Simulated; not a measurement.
**ZnS (model structure, started from the alpha GeTe type, Fm-3m, No. 225, 2 atoms in the cell; like a known high-pressure phase)**

Method: PBE (PAW).

Settings: plane-wave cutoff 500 eV, 14×14×14 k mesh, Fermi–Dirac smearing 0.05 eV, scalar-relativistic PAW data made under PBE.

Cell (relaxed at this level):

```cif
data_SZn
_chemical_formula_sum 'Zn1 S1'
_space_group_name_H-M_alt 'P 1'
_space_group_IT_number 1
_cell_length_a 3.60847
_cell_length_b 3.60847
_cell_length_c 3.60847
_cell_angle_alpha 60.001
_cell_angle_beta 60.001
_cell_angle_gamma 60.001
loop_
_space_group_symop_operation_xyz
  'x, y, z'
loop_
_atom_site_label
_atom_site_type_symbol
_atom_site_fract_x
_atom_site_fract_y
_atom_site_fract_z
_atom_site_occupancy
Zn1 Zn 0.75000 0.75000 0.75000 1
S1 S 0.25000 0.25000 0.25000 1
```

```yaml
band_gap: zero (no gap)
```

The result took roughly 40 core-seconds.

A model structure was made by putting elements into a prototype or built by hand; it is no filed structure, need not be a known phase, and can be a saddle point held by its symmetry.
